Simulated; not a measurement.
Start of a relaxation of (Y,La)N alloy cell LaY3N4, a hypothetical cell (YN and LaN crystallise as rock salt). It was built as wurtzite and prepared with a machine-learned potential, which left its metal and nitrogen atoms in nearly flat common layers:

```xyz
16
Lattice="8.2018 0.0000 0.0000 0.0000 7.0722 -0.0013 0.0000 -0.0012 5.0651" Properties=species:S:1:pos:R:3 pbc="T T T"
Y      0.0355     2.4010    -0.3087
Y      4.0682     2.3114    -0.3159
Y      2.0149     5.9371    -0.3093
Y      6.1840     5.8475    -0.3165
Y      2.0150     1.1938     2.2267
La     6.1906     1.1727     2.2151
La     4.0617     4.7088     2.2145
Y      0.0354     4.7299     2.2261
N      0.1006     2.4418     2.2162
N      4.0102     2.2731     2.2154
N      1.9498     5.9780     2.2155
N      6.2421     5.8092     2.2147
N      2.0222     1.1903     4.7436
N      6.1540     1.1561     4.7532
N      4.0982     4.6922     4.7525
N      0.0282     4.7264     4.7430
```

Level of theory: PBE (plane waves to 420 eV, PAW). Scalar-relativistic, without spin–orbit coupling. Its k-point mesh 3×4×4, Fermi–Dirac width 0.01 eV.

Held fixed: nothing of the cell; free forces relaxed under 0.03 eV/Å.

What does it relax into, and how much energy is released?

The flat layers buckle, the energy falls by 0.111 eV, and the end has space group Pc, which the start had and the run cannot lower.

```xyz
16
Lattice="8.1422 0.0000 0.0000 0.0000 6.9819 -0.0005 0.0000 -0.0006 5.1991" Properties=species:S:1:pos:R:3 pbc="T T T"
Y      0.0496     2.3659    -0.2017
Y      4.0435     2.2789    -0.1955
Y      1.9859     5.8568    -0.2019
Y      6.1343     5.7698    -0.1957
Y      2.0106     1.1807     2.3812
La     6.1580     1.1605     2.3629
La     4.0197     4.6515     2.3627
Y      0.0249     4.6717     2.3810
N      0.1015     2.4021     2.1189
N      4.0008     2.2444     2.1176
N      1.9340     5.8930     2.1187
N      6.1769     5.7354     2.1174
N      2.0245     1.1772     4.7516
N      6.1333     1.1521     4.8817
N      4.0444     4.6431     4.8815
N      0.0110     4.6682     4.7514
```
